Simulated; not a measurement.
Start of a relaxation of (MgS)4/(CdS)5 zinc blende (111) superlattice on MgS (MgS and CdS held in this type, which need not be the stable form):

```xyz
18
Lattice="4.0292 0.0000 0.0000 -2.0146 3.4894 0.0000 0.0000 0.0000 30.7857" Properties=species:S:1:pos:R:3 pbc="T T T"
Mg     0.0000     0.0000     0.0000
S      0.0000     0.0000     2.4674
Mg     0.0000     2.3262     3.2898
S      0.0000     2.3262     5.7572
Mg     2.0146     1.1631     6.5796
S      2.0146     1.1631     9.0470
Mg     0.0000     0.0000     9.8694
S      0.0000     0.0000    12.3368
Cd     0.0000     2.3262    13.2181
S      0.0000     2.3262    15.8621
Cd     2.0146     1.1631    16.7434
S      2.0146     1.1631    19.3874
Cd     0.0000     0.0000    20.2687
S      0.0000     0.0000    22.9127
Cd     0.0000     2.3262    23.7940
S      0.0000     2.3262    26.4380
Cd     2.0146     1.1631    27.3193
S      2.0146     1.1631    29.9633
```

Calculation: PBE (plane waves to 420 eV, PAW). Scalar-relativistic, without spin–orbit coupling. Its k-point mesh 9×9×1, Fermi–Dirac width 0.01 eV.

Held fixed: cell quantities a, b, angles; free forces relaxed under 0.02 eV/Å.

Problem. What does it relax into, and how much energy is released?

Solution. The energy falls by 0.150 eV, and the end has space group P3m1, which the start had and the run cannot lower.

```xyz
18
Lattice="4.0292 0.0000 0.0000 -2.0146 3.4894 0.0000 0.0000 0.0000 30.8141" Properties=species:S:1:pos:R:3 pbc="T T T"
Mg     0.0000     0.0000    -0.0213
S      0.0000     0.0000     2.4410
Mg     0.0000     2.3262     3.2711
S      0.0000     2.3262     5.7318
Mg     2.0146     1.1631     6.5621
S      2.0146     1.1631     9.0229
Mg     0.0000     0.0000     9.8488
S      0.0000     0.0000    12.3055
Cd     0.0000     2.3262    13.2946
S      0.0000     2.3262    15.8410
Cd     2.0146     1.1631    16.8254
S      2.0146     1.1631    19.3733
Cd     0.0000     0.0000    20.3583
S      0.0000     0.0000    22.9060
Cd     0.0000     2.3262    23.8908
S      0.0000     2.3262    26.4385
Cd     2.0146     1.1631    27.4281
S      2.0146     1.1631    29.9810
```
